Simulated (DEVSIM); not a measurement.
Device: TiN/Al2O3/SiO2/n-Si capacitor, at 400 K.

Layer 1 from the left is Al2O3, thickness (nm) 18.0. Layer 2 from the left is SiO2, thickness (nm) 1.50. Layer 3 from the left is Si, thickness (nm) 930, Nd (cm⁻³) 3.8e17.

Metal gate on the left, work function 4.7 eV. Fixed charge at the semiconductor interface 0 cm⁻² (in units of +e); no interface traps.

Constants are typed, rounded textbook-type inputs, not results; the design itself was drawn at random and stands for no fabricated device. Values at 300 K; Nc and Nv go as T^1.5, mobilities as T to minus their exponent, the gap by Varshni's rule with the affinity fixed.

Al2O3: gap (eV) 6.8, affinity (eV) 1.35, permittivity 9. SiO2: gap (eV) 9, affinity (eV) 0.9, permittivity 3.9. Si: gap (eV) 1.124, affinity (eV) 4.05, permittivity 11.7, Nc (cm⁻³) 2.86e19, Nv (cm⁻³) 3.1e19, Varshni α (eV/K) 0.000473, Varshni β (K) 636.

Simulated with DEVSIM: 1D Poisson equation in equilibrium, Boltzmann statistics, complete ionisation; no quantum confinement or tunnelling. Metal contacts follow the ideal Schottky-Mott rule: no Fermi-level pinning, no interface dipoles.

What does the simulation give for the flat-band voltage, the minimum of the low-frequency capacitance?

flat-band voltage 0.49 V; minimum of the low-frequency capacitance 0.146 μF/cm².
